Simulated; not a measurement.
Base system: BaPbO3 (space group Imma, No. 74; a = 6.022 Å, b = 8.514 Å, c = 6.112 Å). Axes: x, y, z lie along a, b, c of the conventional cell.

The values are results of PBEsol, no spin-orbit coupling, not measurements.

Before the change:

The electron mass is 0.51 mₑ along a, 0.81 mₑ along b, 0.45 mₑ along c (at Γ).

The change: a pure shear with ε_yz = ε_zy = 0.0081, atoms relaxed at fixed cell.

### Question
Predict the new largest internal atomic displacement.

### Answer
The largest internal atomic displacement comes out as 0.013 Å.

### Question
What does the calculation give for the stress after the change?

### Answer
The stress (xx, yy, zz, yz, xz, xy; compression positive) comes out as (0.01, 0.00, 0.03, -0.70, 0.00, 0.00) GPa.

### Question
Estimate the effect on the energy relative to the base.

### Answer
The energy goes up by 0.6 meV/atom.

### Question
How does this affect the electron mass?

### Answer
The electron mass becomes 0.49 mₑ along x, 0.77 mₑ along y, 0.44 mₑ along z (at Γ) (base: 0.51 mₑ along a, 0.81 mₑ along b, 0.45 mₑ along c (at Γ)).

With Pb present, leaving out spin-orbit coupling can change the band edges. The levels and masses belong to the bands next to the band gap. The cells carry an imposed strain or load. Masses are band curvatures over ±0.01 Å⁻¹ around the edge. Whether these cells are dynamically stable was not tested.
